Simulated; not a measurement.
The starting structures come from a database of crystals and need not be the phases stable at ambient conditions.

 Where the default PAW files enter, the runs use the earlier of the program's two default sets.

Crystal: WSe2 (P-6m2, not sure to be the ambient phase, 3 atoms a cell, 21.8 Å³ an atom); planes in its conventional cell.

Method: r2SCAN (plane waves, PAW).

The gap is the functional's own. No spin-orbit coupling. Mid-gap values are interpolated on the energy grid. Each κ is the smallest over a mesh of wavevectors in the plane: 12 × 12 for (001), but only 10 × 4 for (100) and (101), which misses the valleys at K. The small difference between those two planes is therefore not resolved.

```csv
plane,area of the cell (Å²),mid-gap κ (1/Å),largest κ in the gap (1/Å)
(101),24.8,0.21,0.21
(100),23.1,(withheld),(withheld)
(001),9.3,(withheld),(withheld)
```

### Question
The slowest decay depends on the direction. Supply the withheld values.

### Answer

- (100), mid-gap κ (1/Å): 0.19
- (100), largest κ in the gap (1/Å): 0.19
- (001), mid-gap κ (1/Å): 0.24
- (001), largest κ in the gap (1/Å): 0.26
